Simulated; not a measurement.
What Fe → In does to Fe2O3

Take Fe$_{2}$O$_{3}$ in the corundum structure (space group R-3c, No. 167; a = 4.7736 Å, c = 13.3117 Å (hexagonal axes); ferromagnetic) as the base.

The change: In takes the place of Fe on all its sites; the structure is relaxed again.

Method: PBE (plane waves to 420 eV, PAW, scalar-relativistic without spin-orbit coupling), earlier PAW set. k-mesh 7×7×7 (Γ-centred); smearing 0.05 eV (Fermi–Dirac), for the changed cell.

| quantity | base | changed | shift |
|---|---|---|---|
| lattice parameter a | 4.774 Å | 5.575 Å | +0.801 Å |
| c/a ratio | 2.789 | 2.647 | -0.142 |
| shortest interatomic distance | 1.895 Å | 2.156 Å | +0.261 Å |
| band gap | zero | 0.97 eV | – |
| gap character | absent | indirect, Γ–S₀ (57 % along) → Γ | – |
| electron mass | – | 0.14 mₑ (at Γ) | – |

Masses are band curvatures over ±0.01 Å⁻¹ around the edge. No phonon test of stability was made. No Hubbard U is applied and the magnetic state is the run's own (Fe2O3 ferromagnetic); other magnetic orders, which need larger cells, were not tried and can change the gap. In its common phase, real Fe2O3 is an antiferromagnetic insulator at low temperature.

The program is a code for electronic structure.
